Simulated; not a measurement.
Functionals compared on the (30-32) surface of hcp Zn in its 1x1 cell, outermost plane spacing 0.73 Å in the ideal cut, in the program (plane waves, PAW). The structure was relaxed with PBE; the other rows are single points on it, each with its references at the same level. Cutoff 420 eV (500 eV for r2SCAN).

Slab: 30 atoms, 10.2 Å thick at the start (thin: gaps and levels are the slab's own); k 14x3x1, smearing 0.1 eV, dipole-corrected; all atoms relaxed; held to the start's symmetry, so lower structures may exist; no spin, no spin-orbit, no U. These notes are the PBE run's.

```csv
functional,surface energy (J/m²),work function of the top face (eV),rough cost of the single point
PBE,0.58,4.18,–
LDA,___,___,about 5 core-minutes (a rough figure)
PBEsol,0.84,4.28,very roughly 5 core-minutes
RPBE,0.42,4.05,around 5 core-minutes (rough)
r2SCAN,0.76,4.29,around 9 core-minutes (rough)
```

Q: Some entries are withheld; supply them.

A: 
- LDA, surface energy (J/m²): 0.93
- LDA, work function of the top face (eV): 4.48

The program is a first-principles code.
